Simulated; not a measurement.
# BN: Bi on a N site, symmetric start

The parent structure is a 16-atom supercell of BN in the wurtzite structure (space group P6_3mc, No. 186; a = 2.543 Å, c = 4.207 Å) at its relaxed geometry.

One thing is altered: a neutral Bi on a N site, symmetric start, atoms relaxed at fixed cell.

The values are results of r2SCAN/PAW, no spin-orbit coupling, earlier PAW set, not measurements. k-mesh 8×8×8 (Γ-centred); smearing 0.01 eV (Fermi–Dirac).

```tsv
quantity	base	changed	shift
pressure	0.0 GPa	94.7 GPa	+94.7 GPa
largest displacement of a host atom from its site in the perfect cell	–	0.57 Å	–
mean distance from the defect site to its nearest host atoms	1.56 Å	2.10 Å	+0.534 Å
```

The magnetic state is the one reached from the starting moments; the real material's order can differ, and small cells can't hold many antiferromagnetic ones. In so small a cell the defect repeats every few ångströms: this is an ordered compound, not a dilute defect. A case with no gap was solved on a k-mesh chosen for an insulator, which is coarse for it. The defect started on the symmetric site and kept its symmetry, so it may sit on a saddle. Seeded moments were not kept for Bi on a N site. The defect cell is spin-polarised and ends with 0.0 μB.
